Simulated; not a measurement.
What O → S does to NaNbO3

The reference is NaNbO$_{3}$ in the cubic perovskite structure (space group Pm-3m, No. 221; a = 3.9443 Å; a model cell).

Modification: every O is replaced by S, then cell and atoms are relaxed.

Method: PBEsol, no SOC. k-mesh 10×10×10 (Γ-centred); smearing 0.05 eV (Fermi–Dirac), for the changed cell.

```yaml
volume_per_atom: 21.97 Å³ (base 12.27 Å³)
density: 3.21 g/cm³ (base 4.44 g/cm³)
lattice_parameter_a: 4.790 Å (base 3.944 Å)
space_group: Pm-3m (No. 221) (base Pm-3m (No. 221))
shortest_interatomic_distance: 2.395 Å (base 1.972 Å)
band_gap: zero (base 1.64 eV)
```

Final structure:

```
NaNbS3
1.0
    4.78957     0.00000     0.00000
    0.00000     4.78957     0.00000
    0.00000     0.00000     4.78957
Na Nb S
1 1 3
Cartesian
  0.00000   0.00000   0.00000
  2.39478   2.39478   2.39478
  0.00000   2.39478   2.39478
  2.39478   2.39478   0.00000
  2.39478   0.00000   2.39478
```

No phonon test of stability was made. As relaxed here, NaNbS3 is a hypothetical phase, not in the database extracts checked. The final runs are not spin-polarised. Many cubic perovskites are stable only at high temperature; tilts and polar distortions were not tested. NaNbS3 has a high density of states at the Fermi level and may be magnetic at this level.
